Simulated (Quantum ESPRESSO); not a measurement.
A working Quantum ESPRESSO input for Ru4Pb4O13 (F-43m, 21 atoms in the cell) (DFT, LDA (PZ), plane waves, GBRV 1.5 ultrasoft (LDA) pseudopotentials):

```fortran
&control
   calculation = 'scf'
   prefix = 'pwscf'
   outdir = './out'
   pseudo_dir = './'
   tprnfor = .true.
   tstress = .true.
/
&system
   ibrav = 2
   A = 10.2598220000
   nat = 21
   ntyp = 3
   ecutwfc = 40
   ecutrho = 320
   occupations = 'smearing'
   smearing = 'cold'
   degauss = 0.0073499
/
&electrons
   conv_thr = 1e-10
/
ATOMIC_SPECIES
Ru   101.0700  ru_lda_v1.2.uspp.F.UPF
Pb   207.2000  pb_lda_v1.uspp.F.UPF
O     15.9990  o_lda_v1.2.uspp.F.UPF
ATOMIC_POSITIONS crystal
Ru    0.3749700000    0.3749700000    0.8750900000
Ru    0.3749700000    0.8750900000    0.3749700000
Ru    0.3749700000    0.3749700000    0.3749700000
Ru    0.8750900000    0.3749700000    0.3749700000
Pb    0.8769900000    0.3690300000    0.8769900000
Pb    0.8769900000    0.8769900000    0.8769900000
Pb    0.3690300000    0.8769900000    0.8769900000
Pb    0.8769900000    0.8769900000    0.3690300000
O     0.0508800000    0.0508800000    0.4491200000
O     0.4491200000    0.4491200000    0.0508800000
O     0.4491200000    0.0508800000    0.0508800000
O     0.0508800000    0.4491200000    0.4491200000
O     0.0508800000    0.4491200000    0.0508800000
O     0.4491200000    0.0508800000    0.4491200000
O     0.6957000000    0.6957000000    0.3043000000
O     0.3043000000    0.3043000000    0.6957000000
O     0.3043000000    0.6957000000    0.6957000000
O     0.6957000000    0.3043000000    0.3043000000
O     0.6957000000    0.3043000000    0.6957000000
O     0.3043000000    0.6957000000    0.3043000000
O     0.7500000000    0.7500000000    0.7500000000
K_POINTS automatic
7 7 7  0 0 0
```

The run converged in 16 iterations: free energy E − TS -25218.3724 eV; Fermi level (on the code's own zero) 11.75 eV; pressure -7.78 GPa; largest force (vector length) 0.194 eV/Å. Each of these slips is then made, one at a time:

(1)
```diff
+   input_dft = 'XC-000I-000I-101L-130L-000I-000I'
```

(2)
```diff
-O     15.9990  o_lda_v1.2.uspp.F.UPF
+O     15.9990  O_LDA_V1.2.USPP.f.upf
```

### Question
What happens in each case?

### Answer

(1) A functional that needs a library missing from this build. The program stopped before any SCF iteration.
```
Error in routine matching_shortIDs (1):
libxc needed for this functional, but it is not linked
```

(2) A potential or basis that cannot be found. The program stopped before any SCF iteration.
```
Error in routine readpp (1):
file ./O_LDA_V1.2.USPP.f.upf not found
```

The starting cell comes from a database of computed structures (which also holds hypothetical and non-ambient phases and stackings), without a prior relaxation at this level. Its lattice was rescaled by a random factor within 2.5 % of one. Spin polarisation is off. In the base run, with a pressure of about -8 GPa the cell is away from its equilibrium volume at this level.

Left out of this page: 4 runs of the series outside the window shown, repeating another row's setting, or not comparable.
